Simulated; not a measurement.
Band offset of AlN/Al0.25Ga0.75N (10-10) on AlN by the potential line-up, from a (10-10) superlattice of 4 layers of AlN and 6 of Al0.25Ga0.75N (both in the wurtzite type), in-plane lattice that of AlN; the cell holds Al22N40Ga18 (the alloy is one fixed pattern in a 16-atom cell, repeated, and so ordered). Offsets are the edge of Al0.25Ga0.75N less that of AlN.

Values marked by level come from PBE (plane waves to 420 eV, PAW); HSE06 (plane waves to 420 eV, PAW). Geometries and values that name no level are of the first. Spin–orbit coupling is left out; PBE gaps are too small against experiment. Its k-point mesh 4×5×1, Fermi–Dirac width 0.01 eV. HSE06 ran on meshes of its own (6×4×4, 3×4×3); its edges and gaps are taken over the mesh and over extra points off it, mostly where PBE has its edges.

| quantity (eV) | AlN | Al0.25Ga0.75N |
|---|---|---|
| valence edge over the bulk's mean potential (HSE06) | 2.729 | 3.570 |
| conduction edge over the same (HSE06) | 8.110 | 7.326 |

In the superlattice the mean electrostatic potential energy in Al0.25Ga0.75N lies -0.214 eV against that in AlN (PBE).

Task: Work out the offsets and the type of alignment.

Result: Valence: 3.570 − (2.729) + (-0.214) = +0.627 eV. Conduction: 7.326 − (8.110) + (-0.214) = -0.998 eV. The junction is type I (straddling).
